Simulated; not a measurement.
An input (HSE06, spin-orbit coupling left out, earlier PAW set):

Input:
```yaml
crystal:
  lattice:
    - [0, 2.7650134049, 2.7650134049]
    - [2.7650134049, 0, 2.7650134049]
    - [2.7650134049, 2.7650134049, 0]
  atoms:
    - { symbol: Te, position: [0.75, 0.75, 0.75] }
    - { symbol: Be, position: [0, 0, 0] }
basis: { ecutwfc: 420, ecutrho_ratio: 4, xc_grid: 2, fft_grid_basis: typed }
kpoints: { mp_grid: { grid: [6, 6, 6] } }
hamiltonian:
  xc: hse06
  dispersion: none
  pseudopotentials: { paw: { folder: ./paw }, kind: paw }
scf: { occupations: { method: fermi_dirac, width: 0.01 } }
output: { eigenvalues: true, eigenstates: { kpoints: [[0, 0, 0], [-0.5, -0.5, 0], [-0.375, 0, 0.375], [-0.375, -0.375, 0.25]] } }
```

Q: Which symmetry and how many k-points will the program report, and about how many plane waves at Γ?

A: Space group F-43m (ITA 216) with 24 operations, k-points 16 of 216, and 869 plane waves at Γ.

Single points use the geometry relaxed with PBEsol. The hybrid gap comes from the SCF mesh plus the semilocal run's edge points and a few special points and is an upper bound. The cells carry an imposed strain or load. Whether these cells are dynamically stable was not tested. The cell was made from BeTe in the zinc blende structure (space group F-43m, No. 216) by this change: isotropic strain −1.33 %.
